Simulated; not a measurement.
For WTe₂ (P6₃/mmc, No. 194, 6 atoms in the cell; start mp-1019322; another space group than a measured phase of this formula), PBEsol (PAW) gives:

| Property | Result |
|---|---|
| lattice parameter a | 3.497 Å |
| c axis length | 14.067 Å |

What does PBE-D3(BJ) (plane waves, PAW) give for the same quantities?


- lattice constant a: 3.500 Å (rises by 0.1 %)
- lattice parameter c: 13.736 Å (decreases by 2.4 %)

Changes are worked out from the printed values.

Unless a cell is named, each level is at its own relaxed cell (PBEsol 24.82, PBE-D3(BJ) 24.29 Å³/atom).

Levels without +SOC leave out spin–orbit coupling, which shifts energies and cells of such heavy elements.

Caveats: a distance lies near a switch of the dispersion term, which can move the cell (PBE-D3(BJ)); the relaxation could not lower the start's symmetry, so the cell can be a saddle point above a distorted one (PBEsol, PBE-D3(BJ)). The program's density-functional and Hartree–Fock values are scalar-relativistic unless marked +SOC, with PAW data made under PBE.

A start named mp-… is a Materials Project structure, which need not be a measured phase.
